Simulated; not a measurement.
Start of a relaxation of (GaN)4/(ZnO)2 wurtzite (10-10) superlattice on ZnO:

```yaml
crystal:
  lattice:
    - [3.27949, 0.00000, 0.00000]
    - [0.00000, 5.29381, 0.00000]
    - [0.00000, 0.00000, 16.66242]
  atoms:
    - { symbol: Ga, position: [0.00000, 0.00000, 0.00000] }
    - { symbol: N, position: [0.00000, 0.37600, 0.00000] }
    - { symbol: Ga, position: [0.50000, 0.50000, 0.05492] }
    - { symbol: N, position: [0.50000, 0.87600, 0.05492] }
    - { symbol: Ga, position: [0.50000, 0.00000, 0.16477] }
    - { symbol: N, position: [0.50000, 0.37600, 0.16477] }
    - { symbol: Ga, position: [0.00000, 0.50000, 0.21970] }
    - { symbol: N, position: [0.00000, 0.87600, 0.21970] }
    - { symbol: Ga, position: [0.00000, 0.00000, 0.32955] }
    - { symbol: N, position: [0.00000, 0.37600, 0.32955] }
    - { symbol: Ga, position: [0.50000, 0.50000, 0.38447] }
    - { symbol: N, position: [0.50000, 0.87600, 0.38447] }
    - { symbol: Ga, position: [0.50000, 0.00000, 0.49432] }
    - { symbol: N, position: [0.50000, 0.37600, 0.49432] }
    - { symbol: Ga, position: [0.00000, 0.50000, 0.54925] }
    - { symbol: N, position: [0.00000, 0.87600, 0.54925] }
    - { symbol: Zn, position: [0.00000, 0.00000, 0.66099] }
    - { symbol: O, position: [0.00000, 0.37600, 0.66099] }
    - { symbol: Zn, position: [0.50000, 0.50000, 0.71781] }
    - { symbol: O, position: [0.50000, 0.87600, 0.71781] }
    - { symbol: Zn, position: [0.50000, 0.00000, 0.83144] }
    - { symbol: O, position: [0.50000, 0.37600, 0.83144] }
    - { symbol: Zn, position: [0.00000, 0.50000, 0.88826] }
    - { symbol: O, position: [0.00000, 0.87600, 0.88826] }
```

These are PBE (plane waves to 420 eV, PAW) values and carry that method's errors. No spin–orbit coupling. Its k-point mesh 7×5×2, Fermi–Dirac width 0.01 eV.

Held fixed: cell quantities a, b, angles; free forces relaxed under 0.02 eV/Å.

Task: What does it relax into, and how much energy is released?

Result: The energy falls by 0.229 eV, and the end has space group Pmc2_1, which the start had and the run cannot lower.

```yaml
crystal:
  lattice:
    - [3.27949, 0.00000, 0.00000]
    - [0.00000, 5.29381, 0.00000]
    - [0.00000, 0.00000, 16.73547]
  atoms:
    - { symbol: Ga, position: [0.00000, 0.00225, 0.00228] }
    - { symbol: N, position: [0.00000, 0.37035, 0.00255] }
    - { symbol: Ga, position: [0.50000, 0.49381, 0.05427] }
    - { symbol: N, position: [0.50000, 0.87018, 0.05273] }
    - { symbol: Ga, position: [0.50000, 0.99522, 0.16479] }
    - { symbol: N, position: [0.50000, 0.37086, 0.16624] }
    - { symbol: Ga, position: [0.00000, 0.49425, 0.21963] }
    - { symbol: N, position: [0.00000, 0.87057, 0.21818] }
    - { symbol: Ga, position: [0.00000, 0.99425, 0.32962] }
    - { symbol: N, position: [0.00000, 0.37057, 0.33107] }
    - { symbol: Ga, position: [0.50000, 0.49522, 0.38446] }
    - { symbol: N, position: [0.50000, 0.87086, 0.38301] }
    - { symbol: Ga, position: [0.50000, 0.99381, 0.49497] }
    - { symbol: N, position: [0.50000, 0.37018, 0.49652] }
    - { symbol: Ga, position: [0.00000, 0.50225, 0.54697] }
    - { symbol: N, position: [0.00000, 0.87035, 0.54670] }
    - { symbol: Zn, position: [0.00000, 0.99793, 0.65852] }
    - { symbol: O, position: [0.00000, 0.38921, 0.65775] }
    - { symbol: Zn, position: [0.50000, 0.51110, 0.71737] }
    - { symbol: O, position: [0.50000, 0.89028, 0.72037] }
    - { symbol: Zn, position: [0.50000, 0.01110, 0.83188] }
    - { symbol: O, position: [0.50000, 0.39028, 0.82888] }
    - { symbol: Zn, position: [0.00000, 0.49793, 0.89073] }
    - { symbol: O, position: [0.00000, 0.88921, 0.89150] }
```
